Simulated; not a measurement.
Input and output of a relaxation of cell and atoms for CdIn2S4 (Fd-3m, 14 atoms in the cell).

Method: PBE-D3BJ, PAW files (plane waves).

```yaml
crystal:
  lattice:
    - [0.00000, 5.46306, 5.46306]
    - [5.46306, 0.00000, 5.46306]
    - [5.46306, 5.46306, 0.00000]
  atoms:
    - { symbol: Cd, position: [0.00000, 0.00000, 0.00000] }
    - { symbol: Cd, position: [0.25000, 0.25000, 0.25000] }
    - { symbol: In, position: [0.62500, 0.62500, 0.12500] }
    - { symbol: In, position: [0.62500, 0.12500, 0.62500] }
    - { symbol: In, position: [0.62500, 0.62500, 0.62500] }
    - { symbol: In, position: [0.12500, 0.62500, 0.62500] }
    - { symbol: S, position: [0.38462, 0.38462, 0.84614] }
    - { symbol: S, position: [0.86538, 0.40386, 0.86538] }
    - { symbol: S, position: [0.38462, 0.38462, 0.38462] }
    - { symbol: S, position: [0.40386, 0.86538, 0.86538] }
    - { symbol: S, position: [0.38462, 0.84614, 0.38462] }
    - { symbol: S, position: [0.86538, 0.86538, 0.40386] }
    - { symbol: S, position: [0.84614, 0.38462, 0.38462] }
    - { symbol: S, position: [0.86538, 0.86538, 0.86538] }
```

Reference input (self-consistent single point, DFT, PBE, plane waves, PAW files): basis.ecutwfc = 420 eV; kpoints.mp_grid.grid = 5 5 5; hamiltonian.xc = pbe; hamiltonian.pseudopotentials = {kind: paw} (the program's default PAW files); scf.occupations.method = gaussian; scf.occupations.width = 0.05 eV. This run's input differs from it in these lines:

```diff
@@ -27,2 +27,3 @@
   xc: pbe
+  dispersion: d3bj
   pseudopotentials: { paw: { folder: ./paw }, kind: paw }
@@ -30,2 +31,4 @@
   occupations: { method: gaussian, width: 0.05 }
+relax:
+  cell: {}
 output:
```

The program printed (abridged):

```
   [... SCF lines of the steps left out ...]
relax step   1: F+E_penalty+E_count = -46130.09895183 eV  Δ(F+E_penalty+E_count) = +0.000e0 eV  max|allowed force component| = 4.507e-2 eV/Å  Δτ_max = 0.0000 Å  P = -0.595 GPa  Ω = 326.090 Å³  (9 SCF iters, dr2 threshold 1.00e-7 eV, accepted)
relax step   2: F+E_penalty+E_count = -46130.10732418 eV  Δ(F+E_penalty+E_count) = -8.372e-3 eV  max|allowed force component| = 1.502e-2 eV/Å  Δτ_max = 0.0102 Å  P = +0.157 GPa  Ω = 322.099 Å³  energy of the carried Pulay correction = +6.163e-4 eV  [...]
relax step   3: F+E_penalty+E_count = -46130.10783972 eV  Δ(F+E_penalty+E_count) = -5.155e-4 eV  max|allowed force component| = 1.476e-3 eV/Å  Δτ_max = 0.0025 Å  P = +0.002 GPa  Ω = 322.923 Å³  energy of the carried Pulay correction = +4.884e-4 eV  [...]
relax step   4: F+E_penalty+E_count = -46130.10732823 eV  Δ(F+E_penalty+E_count) = +5.115e-4 eV  max|allowed force component| = 1.475e-3 eV/Å  Δτ_max = 0.0000 Å  P = +0.002 GPa  Ω = 322.923 Å³  stress off target by 2.15e-3 GPa  SCF on the basis [...]
basis re-selected at this cell: Δ(F+E_penalty+E_count) = +5.115e-4 eV, ΔP = +0.000 GPa vs the last step
the relaxation is at rest under the 48 symmetry operations that the run kept from its start: a minimum is not shown …
Free energy (F): -46130.107328 eV
Internal energy: -46130.107328 eV  (E = F + TS)
E sigma→0 (E₀):  -46130.107328 eV
Fermi energy:    7.339626 eV
--- Forces (eV/Å), atoms counted from 1 ---
  atom   1  Cd    -0.00000000    -0.00000000    -0.00000000
  atom   2  Cd     0.00000000     0.00000000     0.00000000
   [... lines left out ...]
  cell:  # Å, volume = 322.9233 Å³
   [... lines left out ...]
    - { symbol: S, position: [0.38421726009470936, 0.8473482197158722, 0.38421726009470925] }
    - { symbol: S, position: [0.8657827399052908, 0.8657827399052908, 0.40265178028412796] }
    - { symbol: S, position: [0.8473482197158722, 0.38421726009470936, 0.38421726009470925] }
    - { symbol: S, position: [0.8657827399052908, 0.8657827399052908, 0.8657827399052908] }
```

The run converged. 

Summary of the result:
```
Property                                                                            Value
------------------------------------------------  ---------------------------------------
Free energy E − TS (on the zero of these files)                            -46130.1073 eV
Top of the valence band (on the code's own zero)                                  6.71 eV
Gap on the k-point mesh                                                           1.25 eV
Pressure                                                                         0.00 GPa
Largest force (vector length)                                                  0.003 eV/Å
Dispersion energy                                                               -4.434 eV
Final cell                                        a = b = c = 7.701 Å, α = β = γ = 60.00°
Final volume per atom                                                            23.07 Å³
Relaxation steps                                                                        4
```

The starting cell comes from a database of computed structures (which also holds hypothetical and non-ambient phases and stackings), without a prior relaxation at this level. The relaxation keeps the symmetry of its start, so its end need not be a minimum. The program's pressure includes its estimate of the finite-basis (Pulay) stress.

Cost on one core of a shared machine: roughly 80 s.

Keys are those of the program.
